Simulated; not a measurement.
AgRhO2: pressure series

Base system: AgRhO₂ (space group R-3m, No. 166; a = 3.1060 Å, c = 18.8523 Å (hexagonal axes); a model cell, its experimental status unchecked).

Cell and atoms are relaxed at each pressure.

Level of theory: plane-wave PAW DFT at the PBE level (unnamed code 420 eV), without spin-orbit coupling.

```tsv
pressure (GPa)	volume per atom (Å³/atom)
-2	13.320
-1	13.220
0	13.125
7	?
15	12.022
30	11.260
50	10.514
75	9.830
100	9.315
```

**Question.** Fit the third-order Birch–Murnaghan form P(V) = (3B₀/2)[(V₀/V)^(7/3) − (V₀/V)^(5/3)]·[1 + (3/4)(B₀′ − 4)((V₀/V)^(2/3) − 1)] (squares taken in P) to the rows shown and predict the withheld row.

**Answer.** Least squares on the printed values gives V₀ = 13.128 Å³/atom, B₀ = 141 GPa, B₀′ = 4.2; this predicts 12.549 Å³/atom, and the run gives 12.548 Å³/atom, in agreement.

Load acts through the strain it causes; cell and atoms are relaxed under it. No phonon test of stability was made. No other phases were tried under pressure.
